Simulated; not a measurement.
**Sn: element substitutions**

The reference is Sn (space group I4_1/amd, No. 141; a = 5.947 Å, c = 3.212 Å).

Each row replaces one element on all its sites; cell and atoms are relaxed.

The values are results of PBE, PAW, 420 eV (no SOC), not measurements.

```json
[
 {"change": "base", "density": "6.94 g/cm³", "c/a ratio": "0.540"},
 {"change": "Sn → Pb", "density": "10.34 g/cm³", "c/a ratio": "0.535"},
 {"change": "Sn → Si", "density": "3.04 g/cm³", "c/a ratio": "0.552"},
 {"change": "Sn → Ga", "density": "5.89 g/cm³", "c/a ratio": "0.528"},
 {"change": "Sn → Ge", "density": "6.25 g/cm³", "c/a ratio": "0.553"}
]
```

No phonon test of stability was made. As relaxed here, Pb and Ga are hypothetical phases, not in the database extracts checked. For Si and Ge in this form, whether it has been made was not checked. This is not the structure that Si has at room temperature and ambient pressure. This is not the structure that Ge has at room temperature and ambient pressure.
